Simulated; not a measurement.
The reference is BN in the h-BN type structure (space group P6_3/mmc, No. 194; a = 2.5005 Å, c = 6.4117 Å; layered, stacked along the Cartesian z axis).

Modification: a free-standing slab of 2 layers (4 atoms, 2 a layer) is cut normal to the stacking axis, with 15 Å of vacuum and the in-plane cell relaxed.

Levels (PAW): PBEsol-D3(BJ) (420 eV, spin-orbit coupling left out); r2SCAN (500 eV, no spin-orbit coupling); HSE06 (420 eV, no SOC).

At the geometry relaxed with PBEsol-D3(BJ), these levels gave the following band gaps, in shuffled order: (a) 5.04 eV, (b) 5.78 eV, (c) 4.37 eV.

Task: Match each gap to its level.

Result: (a) r2SCAN; (b) HSE06; (c) PBEsol-D3(BJ).

Single points use the geometry relaxed with PBEsol-D3(BJ). HSE06 gaps are upper bounds (no full band path). No phonon test of stability was made.
